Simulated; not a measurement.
wurtzite ZnO, (0001) cell, on its own PBE lattice.

```yaml
crystal:
  lattice:
    - [3.27948, 0.00000, 0.00000]
    - [-1.63974, 2.84012, 0.00000]
    - [0.00000, 0.00000, 5.29383]
  atoms:
    - { symbol: Zn, position: [0.33333, 0.66667, 0.99846] }
    - { symbol: O, position: [0.33333, 0.66667, 0.37754] }
    - { symbol: Zn, position: [0.66667, 0.33333, 0.49846] }
    - { symbol: O, position: [0.66667, 0.33333, 0.87754] }
```

Levels used, each named beside its values: PBE (plane waves to 420 eV, PAW); r2SCAN (plane waves to 500 eV, PAW); PBE with spin-orbit coupling (plane waves to 420 eV, PAW); HSE06 (plane waves to 420 eV, PAW); HSE06 with spin-orbit coupling (plane waves to 420 eV, PAW). Geometries and values that name no level are of the first. Values not marked SOC have no spin–orbit coupling; PBE gaps are too small against experiment. Its k-point mesh 12×12×6, Fermi–Dirac width 0.01 eV. HSE06 ran on meshes of its own (9×9×4, 6×6×3); its edges and gaps are taken over the mesh and over extra points off it, mostly where PBE has its edges.

All levels ran on one geometry.

```
level         mesh  gap (eV)  valence edge over the mean potential (eV)  conduction edge (eV)
---------  -------  --------  -----------------------------------------  --------------------
PBE        12×12×6      0.74                                       3.07                  3.81
r2SCAN     12×12×6      1.17                                       2.70                  3.87
HSE06        9×9×4      2.42                                       1.81                  4.24
PBE+SOC    12×12×6      0.73                                       3.09                  3.81
HSE06+SOC    6×6×3      2.42                                       1.82                  4.24
```
